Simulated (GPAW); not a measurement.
# A self-consistent single point of MgF2 (Pnnm, 6 atoms in the cell) with GPAW

Method: LDA (Perdew-Wang 92), GPAW PAW datasets LDA (gpaw-data 1.0.1) (plane waves; GPAW).

This input was run:

```python
from ase import Atoms
from ase.units import GPa
from gpaw import GPAW, PW, FermiDirac

atoms = Atoms(['Mg', 'Mg', 'F', 'F', 'F', 'F'],
              cell=[[4.579429, 0.000000, 0.000000],
                    [0.000000, 4.669134, 0.000000],
                    [0.000000, 0.000000, 3.049347]],
              positions=[[2.289715, 2.334567, 1.524674],
                         [0.000000, 0.000000, 0.000000],
                         [3.598653, 0.839604, 1.524674],
                         [0.980776, 3.829530, 1.524674],
                         [1.308938, 1.494963, 0.000000],
                         [3.270491, 3.174171, 0.000000]],
              pbc=True)

calc = GPAW(mode=PW(950),
            xc='LDA',
            kpts={'size': (6, 6, 9), 'gamma': True},
            occupations=FermiDirac(0.0),
            nbands=-4,
            convergence={'density': 1e-05, 'bands': -2},
            symmetry={'symmorphic': False, 'tolerance': 0.0005},
            maxiter=150)

atoms.calc = calc

energy = atoms.get_potential_energy()
print('Energy (eV):', round(energy, 6))
forces = atoms.get_forces()
print('Forces (eV/Ang):')
print(forces.round(5))
stress = atoms.get_stress()
print('Stress (GPa, Voigt):', (stress / GPa).round(4))
```

Output, abridged:

```
Input parameters:
  convergence: {bands: -2,
                density: 1e-05}
  kpts: {gamma: True,
         size: (6, 6, 9)}
  maxiter: 150
  mode: {ecut: 950.0,
         name: pw}
  nbands: -4
  occupations: {fixmagmom: False,
                name: fermi-dirac,
                width: 0.0}
  symmetry: {symmorphic: False,
             tolerance: 0.0005}

species:
  Mg:
    name: Magnesium
    Z: 12.0
    valence: 10
    core: 2
    charge: 0.0
    file: Mg.LDA.gz

    # Using partial waves for Mg as LCAO basis

  F:
    name: Fluorine
    Z: 9.0
    valence: 7
    core: 2
    charge: 0.0
    file: F.LDA.gz

    # Using partial waves for F as LCAO basis

Reference energy: -21650.295202  # eV

Spin-paired calculation

Convergence criteria:
 Maximum [total energy] change in last 3 cyles: 0.0005 eV / valence electron
 Maximum integral of absolute [dens]ity change: 1e-05 electrons / valence electron
 Maximum integral of absolute [eigenst]ate change: 4e-08 eV^2 / valence electron
 Maximum number of scf [iter]ations: 150

Symmetries present (total): 8
Symmetries with fractional translations: 4
324 k-points: 6 x 6 x 9 Monkhorst-Pack grid + [1/12,1/12,0.000000]
80 k-points in the irreducible part of the Brillouin zone
       k-points in crystal coordinates                weights
   0:     0.00000000    0.00000000    0.00000000          1/324
   1:     0.00000000    0.00000000    0.11111111          2/324
   2:     0.00000000    0.00000000    0.22222222          2/324
   [... 7 lines left out ...]
          ...
  79:     0.50000000    0.50000000    0.44444444          2/324

Wave functions: Plane wave expansion
  Cutoff energy: 950.000 eV
  Number of coefficients (min, max): 4302, 4372
  Pulay-stress correction: 0.000000 eV/Ang^3 (de/decut=0.000000)

Occupation numbers: # Zero width

Eigensolver

Densities:
  Coarse grid: 36*36*24 grid
  Fine grid: 72*72*48 grid
  Total Charge: 0.000000

Density mixing:
  Method: separate
  Backend: pulay
  Linear mixing parameter: 0.05
  old densities: 5
  Damping of long wavelength oscillations: 50

Hamiltonian:
  XC and Coulomb potentials evaluated on a 72*72*48 grid
  External potential:
    NoExternalPotential

Number of atoms: 6
Number of atomic orbitals: 32
Number of bands in calculation: 28
Number of valence electrons: 48
Bands to converge: 26

Density initialized from atomic densities
  28 bands from LCAO basis set

Atomic positions and initial magnetic moments

Positions:
   0 Mg     2.289715    2.334567    1.524674    ( 0.0000,  0.0000,  0.0000)
   1 Mg     0.000000    0.000000    0.000000    ( 0.0000,  0.0000,  0.0000)
   2 F      3.598653    0.839604    1.524674    ( 0.0000,  0.0000,  0.0000)
   3 F      0.980776    3.829530    1.524674    ( 0.0000,  0.0000,  0.0000)
   4 F      1.308938    1.494963    0.000000    ( 0.0000,  0.0000,  0.0000)
   5 F      3.270491    3.174171    0.000000    ( 0.0000,  0.0000,  0.0000)

Unit cell:
           periodic     x           y           z      points  spacing
  1. axis:    yes    4.579429    0.000000    0.000000    36     0.1272
  2. axis:    yes    0.000000    4.669134    0.000000    36     0.1297
  3. axis:    yes    0.000000    0.000000    3.049347    24     0.1271

  Lengths:   4.579429   4.669134   3.049347
  Angles:   90.000000  90.000000  90.000000

Effective grid spacing dv^(1/3) = 0.1280

     iter     time        total  log10-change:
                         energy   eigst   dens
iter:   1 --:--:--   -36.916005   +0.18
iter:   2 --:--:--   -36.449065   -0.66  -1.18
iter:   3 --:--:--   -35.007867   -0.32  -1.23
iter:   4 --:--:--   -35.371347   -0.16  -1.48
iter:   5 --:--:--   -34.946848   -0.59  -1.61
iter:   6 --:--:--   -34.901363   -1.77  -2.07
iter:   7 --:--:--   -34.915732   -2.17  -2.58
iter:   8 --:--:--   -34.897355c  -2.39  -2.31
iter:   9 --:--:--   -34.896773c  -3.36  -2.88
iter:  10 --:--:--   -34.896978c  -3.14  -3.22
iter:  11 --:--:--   -34.896661c  -4.16  -3.32
iter:  12 --:--:--   -34.896651c  -4.65  -3.92
iter:  13 --:--:--   -34.896652c  -4.88  -4.64
iter:  14 --:--:--   -34.896654c  -4.91  -4.66
iter:  15 --:--:--   -34.896651c  -5.24  -4.27
iter:  16 --:--:--   -34.896651c  -5.70  -4.99
iter:  17 --:--:--   -34.896651c  -6.05  -4.98
iter:  18 --:--:--   -34.896651c  -6.17  -4.95
iter:  19 --:--:--   -34.896652c  -6.42  -5.07c
iter:  20 --:--:--   -34.896652c  -6.33  -4.85
iter:  21 --:--:--   -34.896651c  -6.79  -4.97
iter:  22 --:--:--   -34.896651c  -7.25  -5.39c
iter:  23 --:--:--   -34.896651c  -7.30  -5.34c
iter:  24 --:--:--   -34.896651c  -7.50c -5.46c

Converged after 24 iterations.

Dipole moment: (0.000001, 0.000000, 0.000007) |e|*Ang

Energy contributions relative to reference atoms: (reference = -21650.295202)

Kinetic:        +28.195972
Potential:      -26.606582
External:        +0.000000
XC:             -36.222321
Entropy (-ST):   +0.000000
Local:           -0.263720
SIC:             +0.000000
--------------------------
Free energy:    -34.896651
Extrapolated:   -34.896651

Showing only first 2 kpts
 Kpt  Band  Eigenvalues  Occupancy
  0    22     -0.58737    2.00000
  0    23     -0.33136    2.00000
  0    24      6.47745    0.00000
  0    25     11.50950    0.00000

  1    22     -0.62604    2.00000
  1    23     -0.38990    2.00000
  1    24      6.85681    0.00000
  1    25     11.80155    0.00000

Fermi level: 3.07305

Gap: 6.809 eV
Transition (v -> c):
  (s=0, k=0, n=23, [0.00, 0.00, 0.00]) -> (s=0, k=0, n=24, [0.00, 0.00, 0.00])
No difference between direct/indirect transitions
Energy (eV): -34.896651

Forces in eV/Ang:
  0 Mg    0.00000    0.00000    0.00000
  1 Mg    0.00000    0.00000    0.00000
  2 F     0.08596    0.01388    0.00000
  3 F    -0.08596   -0.01388    0.00000
  4 F     0.08596   -0.01388    0.00000
  5 F    -0.08596    0.01388    0.00000

Stress tensor:
     0.037772     0.000000     0.000000
     0.000000     0.038511     0.000000
     0.000000     0.000000     0.038479
Stress (GPa, Voigt): [6.0517 6.1701 6.165  0.     0.     0.    ]
```

The run converged in 24 iterations. GPAW prints stress with tension positive.

At such cutoffs GPAW's stress carries a finite-basis (Pulay) error, which enters relaxed cells too; its log prints stress with tension positive.

The starting cell comes from a database of computed structures (which also holds hypothetical and non-ambient phases and stackings), without a prior relaxation at this level. Its lattice was rescaled by a random factor within 2.5 % of one.

Cost on one core of a shared machine: roughly 8 min.
